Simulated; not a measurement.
A 65-atom cell of Ag interstitial in zinc-blende ZnSe, charge +1, off equilibrium (a step of a relaxation). Method: PBE, PAW (plane waves to 420 eV). 2×2×2 shifted k-points, no spin polarisation. The relaxation began from host sites, with small random moves. Other starts of this defect can end lower.

```
65
Lattice="11.469 0.000 0.000 0.000 0.000 -11.469 0.000 11.469 0.000" Properties=species:S:1:pos:R:3 pbc="T T T"
Zn    -0.002     0.006     0.006
Zn    -0.006     2.874    -2.869
Zn     2.862     2.861    -0.002
Zn     2.860    -0.001    -2.872
Se     1.430     4.293    -1.430
Se     1.439     1.438    -4.295
Se     4.297     1.426    -1.433
Se     4.245     4.283    -4.288
Zn    -0.004     5.728    -0.005
Zn     0.008     8.602    -2.871
Zn     2.870     8.610    -0.001
Zn     2.861     5.729    -2.871
Se     1.439    10.040    -1.439
Se     1.434     7.168    -4.292
Se     4.293     7.171    -1.438
Se     4.298    10.027    -4.300
Zn     0.000    -0.009    -5.736
Zn    -0.001     2.873    -8.595
Zn     2.810     2.853    -5.745
Zn     2.869    -0.007    -8.597
Se     1.430     4.301    -7.160
Se     1.442     1.432   -10.038
Se     4.243     1.429    -7.182
Se     4.293     4.304   -10.037
Zn    -0.008     5.734    -5.739
Zn    -0.007     8.596    -8.604
Zn     2.869     8.594    -5.730
Zn     2.871     5.739    -8.608
Se     1.436    10.041    -7.174
Se     1.432     7.165   -10.027
Se     4.302     7.173    -7.160
Se     4.297    10.043   -10.034
Zn     5.732    -0.008     0.003
Zn     5.729     2.810    -2.849
Zn     8.600     2.873     0.006
Zn     8.599    -0.004    -2.860
Se     7.172     4.296    -1.440
Se     7.185     1.376    -4.306
Se    10.027     1.436    -1.430
Se    10.044     4.302    -4.298
Zn     5.735     5.731    -0.008
Zn     5.729     8.601    -2.860
Zn     8.596     8.600    -0.007
Zn     8.609     5.730    -2.865
Se     7.168    10.033    -1.425
Se     7.174     7.165    -4.307
Se    10.031     7.160    -1.431
Se    10.043    10.031    -4.304
Zn     5.720     0.058    -5.732
Zn     5.737     2.907    -8.557
Zn     8.637     2.826    -5.760
Zn     8.594     0.005    -8.604
Se     7.220     4.271    -7.175
Se     7.177     1.437   -10.036
Se    10.034     1.442    -7.172
Se    10.041     4.306   -10.030
Zn     5.684     5.722    -5.704
Zn     5.728     8.607    -8.598
Zn     8.597     8.598    -5.728
Zn     8.601     5.736    -8.611
Se     7.168    10.030    -7.175
Se     7.173     7.174   -10.040
Se    10.037     7.167    -7.159
Se    10.036    10.043   -10.039
Ag     5.778     2.872    -5.693
```

### Question
Which atoms (counted from 1) feel the largest forces, and how much energy is released by the end of this relaxation?

### Answer

```json
[
 {"atom": "Se38", "Fx": "0.86", "Fy": "-0.53", "Fz": "0.88", "size (eV/Å)": "1.35"},
 {"atom": "Se53", "Fx": "0.54", "Fy": "1.04", "Fz": "-0.60", "size (eV/Å)": "1.32"},
 {"atom": "Zn49", "Fx": "-0.11", "Fy": "-1.11", "Fz": "-0.17", "size (eV/Å)": "1.12"},
 {"atom": "Se8", "Fx": "-0.54", "Fy": "0.55", "Fz": "0.66", "size (eV/Å)": "1.01"},
 {"atom": "Zn50", "Fx": "-0.07", "Fy": "-0.22", "Fz": "-0.91", "size (eV/Å)": "0.93"}
]
```
Relaxation lowers the energy by 0.69 eV.
